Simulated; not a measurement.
The slab is rutile SnO2(110), 1x3 cell, 3 trilayers, lowest trilayer fixed; cell 6.8 x 9.7 Å; three cation sites carry F and three O sites H, as after HF; about 9 Å thick over the host's atoms, 18 atoms held. Computed with PBE-D3(BJ) (plane waves to 420 eV, PAW). Sampling: 2x2x1 k points. The slab states were run without spin polarisation. No spin-orbit coupling. Results hold for this slab, coverage and mesh. Electronic energies at 0 K: ends relaxed, saddle points by climbing-image NEB or a search from the band's top, no zero-point energy. The program's default check of the saddle order raised no doubt, which doesn't prove first order. The ends were relaxed from one prepared geometry each.

Elementary step: SiH4 swaps its H for the surface F.

Start:

| atom | x (Å) | y (Å) | z (Å) |
|---|---|---|---|
| O(3) | 2.131 | 1.617 | 9.323 |
| O(4) | 4.771 | 1.615 | 8.892 |
| O(18) | -0.096 | 3.230 | 10.446 |
| Sn(19) | 3.470 | 3.231 | 9.166 |
| O(21) | 2.132 | 4.845 | 9.315 |
| O(22) | 4.771 | 4.847 | 8.894 |
| O(24) | 3.319 | 3.231 | 7.077 |
| F(55) | 4.058 | 3.227 | 11.065 |
| H(58) | 5.782 | 3.231 | 10.887 |
| Si(a0) | 1.272 | 3.882 | 13.296 |
| H(a1) | 1.861 | 4.834 | 12.315 |
| H(a2) | 1.586 | 2.479 | 12.909 |
| H(a3) | 1.817 | 4.167 | 14.655 |
| H(a4) | -0.212 | 4.065 | 13.324 |

End:

| atom | x (Å) | y (Å) | z (Å) |
|---|---|---|---|
| O(3) | 2.095 | 1.554 | 9.231 |
| O(4) | 4.769 | 1.612 | 8.953 |
| O(18) | 0.066 | 3.231 | 10.405 |
| Sn(19) | 3.432 | 3.231 | 9.235 |
| O(21) | 2.095 | 4.907 | 9.231 |
| O(22) | 4.769 | 4.850 | 8.954 |
| O(24) | 3.331 | 3.231 | 7.120 |
| F(55) | 5.475 | 3.272 | 12.791 |
| H(58) | 6.290 | 3.235 | 11.216 |
| Si(a0) | 4.006 | 3.258 | 13.533 |
| H(a1) | 3.272 | 4.481 | 13.117 |
| H(a2) | 3.538 | 3.229 | 10.954 |
| H(a3) | 4.319 | 3.280 | 14.990 |
| H(a4) | 3.313 | 2.002 | 13.146 |

Give the geometry at the top of the path.


```
atom    x (Å)  y (Å)  z (Å)
------  -----  -----  -----
O(3)     2.10   1.56   9.16
O(4)     4.75   1.65   9.03
O(18)    0.10   3.23  10.41
Sn(19)   3.42   3.24   9.27
O(21)    2.12   4.89   9.26
O(22)    4.75   4.82   8.96
O(24)    3.34   3.23   7.12
F(55)    4.59   3.42  11.34
H(58)    6.06   3.25  10.99
Si(a0)   3.03   3.06  12.51
H(a1)    3.06   4.46  12.98
H(a2)    2.49   2.98  11.01
H(a3)    3.93   2.09  13.18
H(a4)    1.65   2.54  12.87
```
It lies 0.87 eV over the start.
